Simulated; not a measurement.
**Ru₃Si (model structure, started from the D03 type, Fm-3m, No. 225, 4 atoms in the cell): properties by level of theory**

| level (code) | equilibrium lattice constant a (Å) | formation enthalpy (eV/atom) |
|---|---|---|
| PBE | ___ | ___ |
| PBEsol | ___ | 0.038 |
| PBE-D3(BJ) | 5.963 | 0.016 |

Question: Some entries are withheld; supply them.

Answer: 
- PBE, equilibrium lattice constant a (Å): 6.016
- PBE, formation enthalpy (eV/atom): 0.056
- PBEsol, equilibrium lattice constant a (Å): 5.954

The program's density-functional and Hartree–Fock values are scalar-relativistic unless marked +SOC, with PAW data made under PBE.

Computed values are for the static lattice.

A model structure was made by putting elements into a prototype or built by hand; it is no filed structure, need not be a known phase, and can be a saddle point held by its symmetry.
